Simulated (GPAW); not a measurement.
Input and output of a self-consistent single point for K3TaCl6 (Fm-3m, 10 atoms in the cell) (GPAW).

Computed with LDA (Perdew-Wang 92)+U, GPAW PAW datasets LDA (gpaw-data 1.0.1) (plane waves; GPAW).

```yaml
crystal:
  lattice:
    - [0.00000, 5.43303, 5.43303]
    - [5.43303, 0.00000, 5.43303]
    - [5.43303, 5.43303, 0.00000]
  atoms:
    - { symbol: K, position: [0.75000, 0.75000, 0.75000] }
    - { symbol: K, position: [0.25000, 0.25000, 0.25000] }
    - { symbol: K, position: [0.50000, 0.50000, 0.50000] }
    - { symbol: Ta, position: [0.00000, 0.00000, 0.00000], spin: 1.0 }
    - { symbol: Cl, position: [0.77255, 0.22745, 0.22745] }
    - { symbol: Cl, position: [0.22745, 0.77255, 0.77255] }
    - { symbol: Cl, position: [0.22745, 0.77255, 0.22745] }
    - { symbol: Cl, position: [0.77255, 0.22745, 0.77255] }
    - { symbol: Cl, position: [0.22745, 0.22745, 0.77255] }
    - { symbol: Cl, position: [0.77255, 0.77255, 0.22745] }
```
(The spins are starting values, not results.)

Reference input (self-consistent single point, DFT LDA (Perdew-Wang 92), plane waves, GPAW PAW datasets LDA (gpaw-data 1.0.1)): spinpol = true; mode = pw; ecut = 600 eV; xc = LDA; kpts = 4 4 4; mesh shift (steps) = 0 0 0; occupations.name = methfessel-paxton; occupations.width = 0.272 eV; occupations.order = 0; nbands = -14; convergence.density = 1e-05 e/electron; symmetry.symmorphic = false. This run's input differs from it in these lines:

```diff
@@ -25,2 +25,3 @@
             xc='LDA',
+            setups={'Ta': ':d,6.0'},
             kpts={'size': (4, 4, 4), 'gamma': True},
```

Output (repeated stretches shortened):

```
     iter     time        total  log10-change:  magmom
                         energy   eigst   dens
iter:   1 --:--:--   -38.641680                   +1.0035
iter:   2 --:--:--   -39.584190   -1.03  -1.30    +1.6338
iter:   3 --:--:--   -39.334455   -1.57  -1.34    +2.1063
iter:   4 --:--:--   -39.331133   -1.44  -1.51    +2.0401
iter:   5 --:--:--   -39.319739c  -2.45  -1.69    +2.0343
iter:   6 --:--:--   -39.426496   -2.46  -1.79    +2.0203
iter:   7 --:--:--   -39.420671   -2.51  -2.04    +2.0066
iter:   8 --:--:--   -39.431617c  -2.99  -2.24    +2.0037
iter:   9 --:--:--   -39.430771c  -3.84  -2.68    +1.9981
   [... lines left out ...]
iter:  17 --:--:--   -39.441137c  -6.97  -3.69    +2.0000
iter:  18 --:--:--   -39.441127c  -6.31  -3.71    +2.0000
iter:  19 --:--:--   -39.441124c  -6.97  -4.12    +2.0000
iter:  20 --:--:--   -39.441127c  -7.11  -4.30    +2.0000
iter:  21 --:--:--   -39.441129c  -7.49c -4.43    +2.0000
iter:  22 --:--:--   -39.441131c  -7.92c -4.54    +2.0000
iter:  23 --:--:--   -39.441131c  -7.91c -4.62    +2.0000
iter:  24 --:--:--   -39.441131c  -8.62c -4.77    +2.0000
iter:  25 --:--:--   -39.441130c  -9.08c -4.88    +2.0000
iter:  26 --:--:--   -39.441131c  -9.70c -4.93    +2.0000
iter:  27 --:--:--   -39.441131c  -9.00c -5.10c   +2.0000
Converged after 27 iterations.

Dipole moment: (0.000000, 0.000000, 0.000000) |e|*Ang

Total magnetic moment: (0.000000, 0.000000, 2.000000)
Local magnetic moments:
   0 K  ( 0.000000,  0.000000,  0.000320)
   1 K  ( 0.000000,  0.000000,  0.000320)
   2 K  ( 0.000000,  0.000000, -0.000591)
   3 Ta ( 0.000000,  0.000000,  1.712949)
   4 Cl ( 0.000000,  0.000000, -0.013600)
   5 Cl ( 0.000000,  0.000000, -0.013600)
   6 Cl ( 0.000000,  0.000000, -0.013600)
   7 Cl ( 0.000000,  0.000000, -0.013600)
   8 Cl ( 0.000000,  0.000000, -0.013600)
   9 Cl ( 0.000000,  0.000000, -0.013600)

Energy contributions relative to reference atoms: (reference = -548059.107338)

Kinetic:        +27.393903
Potential:      -26.783565
External:        +0.000000
XC:             -37.795673
Entropy (-ST):   -0.185649
Local:           -2.162972
   [... lines left out ...]
Free energy:    -39.533955
Fermi level: 1.52869
No gap
   [... lines left out ...]
  4 Cl    0.40096    0.00000    0.00000
  5 Cl   -0.40096   -0.00000   -0.00000
  6 Cl    0.00000    0.40096    0.00000
  7 Cl   -0.00000   -0.40096    0.00000
  8 Cl    0.00000    0.00000    0.40096
  9 Cl    0.00000   -0.00000   -0.40096

Stress tensor:
     0.007172     0.000000    -0.000000
     0.000000     0.007172    -0.000000
    -0.000000    -0.000000     0.007172
Stress (GPa, Voigt): [ 1.149  1.149  1.149 -0.    -0.     0.   ]
```

The run converged in 27 iterations. GPAW prints stress with tension positive. Against the reference run the pressure goes from -2.99 to -1.15 GPa, the largest force goes from 0.341 eV/Å (Cl pulled towards Ta) to 0.401 eV/Å in the opposite direction (Cl pushed away from Ta), and the size of the net moment stays at 0.20 μB/atom.

The starting cell comes from a database of computed structures (which also holds hypothetical and non-ambient phases and stackings), without a prior relaxation at this level. With one magnetic atom in the cell only a parallel order is possible. With U several self-consistent states can exist. Here the cubic symmetry was kept, so the two Ta d electrons are spread evenly over three equivalent t2g orbitals and the run ends without a gap; a state of lower symmetry, which could open one, was not tried. Spin–orbit coupling is left out.

Cost on one core of a shared machine: roughly 5 min.
